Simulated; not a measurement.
## How far PBE-D3(BJ) and r2SCAN+rVV10 part for SnS2, biaxial strain +2.30 %, plane normal [001], relaxed out of plane

The reference is SnS2 in the CdI2 type structure (space group P-3m1, No. 164; a = 3.669 Å, c = 5.806 Å; layered, stacked along the Cartesian z axis). Axes: x lies along a and z along c of the hexagonal cell.

(Cell as relaxed with PBE-D3(BJ).)

Levels (PAW): PBE-D3(BJ) (420 eV, without spin-orbit coupling); r2SCAN+rVV10 (500 eV, scalar-relativistic without spin-orbit coupling).

Each level relaxes its own structure.

```tsv
base	PBE-D3(BJ)	r2SCAN+rVV10
volume per atom	22.57 Å³	23.07 Å³
lattice parameter a	3.669 Å	3.661 Å
band gap	1.27 eV	1.76 eV
```

Perturbation: tensile biaxial strain of 2.30 % in the plane normal to [001], as in epitaxy on a mismatched substrate; the out-of-plane cell vector and the atoms relax.

| quantity | PBE-D3(BJ) | r2SCAN+rVV10 |
|---|---|---|
| band gap | 0.99 eV | 1.49 eV |
| pressure (mean of the normal stresses, compression positive) | -2.02 GPa | -2.25 GPa |
| volume per atom | 23.08 Å³ | 23.67 Å³ |

PBE-D3(BJ)'s band gap lies 0.50 eV below r2SCAN+rVV10's; PBE-D3(BJ)'s pressure lies 0.23 GPa above r2SCAN+rVV10's; PBE-D3(BJ)'s volume per atom lies 0.59 Å³ below r2SCAN+rVV10's (2.5 %). Neither level is exact; r2SCAN+rVV10 is the comparison here, not a measurement.

Stability against distortions was not tested.
